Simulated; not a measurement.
The starting structures come from a database of crystals and need not be the phases stable at ambient conditions.

By PBEsol, the system below comes out a metal.

A figure of merit of an interconnect metal is its ballistic conductance per area.

Given:

```
CELL_PARAMETERS angstrom
      3.97279     0.00000     0.00000
      0.00000     8.61950     0.00000
      0.00000     4.30975     2.48823
ATOMIC_POSITIONS crystal
  Co 0.25000 0.83252 0.50242
  Co 0.75000 0.16748 0.49757
  Co 0.75000 0.16748 0.00000
  Co 0.25000 0.83252 0.00000
  Co 0.25000 0.33495 0.49757
  Co 0.75000 0.66505 0.50242
  Si 0.25000 0.33333 0.00000
  Si 0.75000 0.66667 0.00000
```

Space group of this cell: P6_3/mmc. The cell is taken as given; by PBEsol its mean pressure is -12.7 GPa.

The current flows along the normal of the first two printed cell vectors, the (110) plane of the conventional cell. The calculation is non-magnetic (no spin polarisation), though a cobalt-rich metal like this may well be ferromagnetic, which would change the conductance. No spin-orbit coupling; the value is a mean over 0.1 eV about the Fermi level.

### Question
Predict the ballistic conductance per area from PBEsol.

### Answer
0.44 × 10¹⁵ S/m² for both spins.
